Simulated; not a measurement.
# ZnSe: response to strain

Take ZnSe in the zinc blende structure (space group F-43m, No. 216; a = 5.7330 Å) as the base. Axes: x, y, z lie along the cube axes.

Strains are applied to the cell and any free atomic positions relax; under biaxial strain the out-of-plane vector relaxes too.

Computed with PBE (plane waves to 420 eV, PAW, scalar-relativistic without spin-orbit coupling).

Notes on the quantities. energy relative to the base: free energy F.

| biaxial strain, plane normal [001], relaxed out of plane (%) | energy relative to the base (meV/atom) |
|---|---|
| -3 | 10.4 |
| -2.5 | 7.1 |
| -2 | ? |
| -1.5 | 2.5 |
| -1 | 1.1 |
| -0.5 | 0.3 |
| 0 | 0.0 |

Question: Fit ΔE = Aε² + Bε³ (ε in %) to the rows shown and predict the withheld row.

Answer: Least squares on the printed values gives A = 1.06 and B = -0.031 meV/atom (largest residual 0.0 meV/atom); this predicts 4.5 meV/atom, and the run gives 4.5 meV/atom, in agreement.

Whether these cells are dynamically stable was not tested.

The program is a code for electronic structure.
